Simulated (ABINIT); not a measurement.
A self-consistent single point of a (001) slab of Hf (cut from a parent of space group no. 194; 2 atoms in the cell) with ABINIT.

Computed with PBE, norm-conserving pseudopotentials (PseudoDojo nc-sr-05 PBE standard) (plane waves; ABINIT).

```yaml
crystal:
  lattice:
    - [3.20595, 0.00000, 0.00000]
    - [-1.60298, 2.77643, 0.00000]
    - [0.00000, 0.00000, 16.53760]
  atoms:
    - { symbol: Hf, position: [0.66667, 0.33333, 0.42328] }
    - { symbol: Hf, position: [0.33333, 0.66667, 0.57672] }
```

Reference input (self-consistent single point, DFT, PBE, plane waves, norm-conserving pseudopotentials (PseudoDojo nc-sr-05 PBE standard)): pseudos = [Hf.upf]; ecut = 789 eV; ixc = 11; occopt = 3; tsmear = 0.1 eV; ngkpt = 6 6 1; nshiftk = 1; shiftk = 0 0 0; potentials = PseudoDojo nc-sr-05 PBE standard; nband = 17; kptopt = 1; nstep = 50. This run's input differs from it in these lines:

```diff
@@ -15,3 +15,3 @@
          0.3333333333    0.6666666667    0.5767220000
-ecut 789 eV
+ecut 381 eV
 ixc 11
```

Output (repeated stretches shortened):

```
--- !BeginCycle
solver: {iscf: 7, nstep: 50, nline: 4, wfoptalg: 0, }
tolerances: {toldfe: 1.00E-09, }
...

     iter   Etot(hartree)      deltaE(h)  residm     vres2
 ETOT  1  -112.44902228194    -1.124E+02 5.894E-02 1.657E+03
 ETOT  2  -112.64665606249    -1.976E-01 1.671E-02 4.520E+01
 ETOT  3  -112.65013199632    -3.476E-03 2.812E-03 7.449E+01
 ETOT  4  -112.65124108976    -1.109E-03 3.106E-04 3.466E+01
 ETOT  5  -112.65150289794    -2.618E-04 4.543E-04 2.247E+01
   [... 27 lines left out ...]
 ETOT 33  -112.65183621374    -1.298E-08 3.415E-09 2.004E-03
 ETOT 34  -112.65183621693    -3.189E-09 1.219E-09 1.083E-03
 ETOT 35  -112.65183621790    -9.639E-10 9.296E-10 4.091E-04
 ETOT 36  -112.65183621750     3.978E-10 7.910E-11 4.143E-04
 At SCF step   36, etot is converged :
  for the second time, diff in etot=  3.978E-10 < toldfe=  1.000E-09

 Cartesian components of stress tensor (hartree/bohr^3)
  sigma(1 1)=  3.91557366E-04  sigma(3 2)=  0.00000000E+00
  sigma(2 2)=  3.91557366E-04  sigma(3 1)=  0.00000000E+00
  sigma(3 3)=  4.06268774E-04  sigma(2 1)=  6.48192256E-15

 ----iterations are completed or convergence reached----

 reduced coordinates (array xred) for    2 atoms
       0.666666666667      0.333333333333      0.423278000000
       0.333333333333      0.666666666667      0.576722000000
 cartesian forces (eV/Angstrom) at end:
    1      0.00000000000000     0.00000000000000     1.08052151455720
    2     -0.00000000000000    -0.00000000000000    -1.08052151455720
 frms,max,avg= 6.2383939E-01 1.0805215E+00   0.000E+00  0.000E+00  0.000E+00 e/A
   [... lines left out ...]
 Fermi (or HOMO) energy (eV) =   0.37283   Average Vxc (eV)=  -4.84992
   [... lines left out ...]
total_energy        : -1.12651836217498E+02
total_energy_eV     : -3.06541235784820E+03
band_energy         : -2.29138918184644E+01
...

-Cartesian components of stress tensor (GPa)         [Pressure= -1.1664E+01 GPa]
- sigma(1 1)=  1.15200135E+01  sigma(3 2)=  0.00000000E+00
- sigma(2 2)=  1.15200135E+01  sigma(3 1)=  0.00000000E+00
- sigma(3 3)=  1.19528380E+01  sigma(2 1)=  1.90704714E-10

 Calculation completed.
```

The run converged in 36 iterations. Against the reference run the free energy rises by 1.40 eV/atom and the largest force goes from 1.101 to 1.081 eV/Å. The pressure goes from -2.76 to -11.66 GPa: at 381 eV the basis is too small for the total energy and the stress, and most of the printed stress is an artefact of it.

The starting cell has typed, rounded lattice constants, without a prior relaxation at this level. The slab is cut from that crystal, and its faces are unrelaxed. Its lattice was rescaled by up to half a per cent. Forces in this geometry exceed 1 eV/Å.

Cost on one core of a shared machine: roughly 70 s.
